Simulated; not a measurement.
C vacancy + C vacancy + S interstitial in diamond: one set of geometries, relaxed with PBE, evaluated (PAW, plane waves to 420 eV, 500 eV under r2SCAN) with PBE, r2SCAN.

Set-up: 64-site cell; 2×2×2 shifted k-points; start: the C site; C 1.55 Å away; midway between the emptied sites; energies good to tenths of an eV; relaxed from one start, so a lower configuration may exist; flagged in the runs: a doubtful potential alignment.

| quantity | PBE | r2SCAN |
|---|---|---|
| host gap (eV) | 4.13 | 4.34 |
| neutral formation energy against graphite, S8 molecule in a box (eV) | 6.52 | 6.70 |
| largest moment on one atom at charge −2 (μB) | 0.00 | 0.00 |

PBE narrows the gap by 0.21 eV against r2SCAN, the highest level run.

The program is a first-principles code.
